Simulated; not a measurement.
Start from Mg in the hcp (Mg type) structure (space group P6_3/mmc, No. 194; a = 3.195 Å, c = 5.197 Å; relaxed with 0.1 eV smearing). Axes: x lies along a and z along c of the hexagonal cell.

The values are results of PBE (PAW; 420 eV plane waves; no SOC), not measurements.

For the base:

The shortest interatomic distance comes out as 3.187 Å. The pressure is 0.0 GPa.

One thing is altered: tensor shear ε_xz = +1.14 % (engineering shear γ = 0.0228), atoms relaxed at fixed cell.

How does this affect the shortest interatomic distance, energy relative to the base and pressure?

The shortest interatomic distance falls by 0.030 Å to 3.157 Å; the energy increases by 0.6 meV/atom; the pressure (mean of the normal stresses, compression positive) stays 0.0 GPa.

The cells carry an imposed strain or load. Stability against distortions was not tested.
